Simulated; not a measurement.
**Pressure series in VIr3**

The reference is VIr₃ (space group P6_3/mmc, No. 194; a cell from a computed database, its experimental status unchecked).

```yaml
crystal:
  lattice:
    - [5.40154, 0.00000, 0.00000]
    - [-2.70077, 4.67787, 0.00000]
    - [0.00000, 0.00000, 4.31003]
  atoms:
    - { symbol: V, position: [0.33333, 0.66667, 0.75000] }
    - { symbol: V, position: [0.66667, 0.33333, 0.25000] }
    - { symbol: Ir, position: [0.16748, 0.33495, 0.25000] }
    - { symbol: Ir, position: [0.83252, 0.66505, 0.75000] }
    - { symbol: Ir, position: [0.83252, 0.16748, 0.75000] }
    - { symbol: Ir, position: [0.16748, 0.83252, 0.25000] }
    - { symbol: Ir, position: [0.66505, 0.83252, 0.25000] }
    - { symbol: Ir, position: [0.33495, 0.16748, 0.75000] }
```

Cell and atoms are relaxed at each pressure.

Calculations: Kohn–Sham DFT with the PBEsol functional, run with PAW and 420 eV plane waves, spin-orbit coupling left out.

| P (GPa) | V (Å³/atom) |
|---|---|
| -2.01 | 13.691 |
| -1.01 | 13.652 |
| 0.30 | 13.602 |
| 0.70 | 13.586 |
| 1.50 | 13.556 |
| 3.00 | 13.501 |
| 5.00 | 13.428 |
| 7.50 | 13.341 |
| 10.01 | 13.257 |

A third-order Birch–Murnaghan fit to these points gives V₀ = 13.61 Å³/atom, B₀ = 355 GPa and B₀′ = 4.8. At pressure 10 GPa the volume is 97.4 % of V₀.

Load acts through the strain it causes; cell and atoms are relaxed under it. Whether these cells are dynamically stable was not tested. No other phases were tried under pressure. Starting moments died away, wholly or in part, for the base; another magnetic solution may exist. All final runs are without spin polarisation.
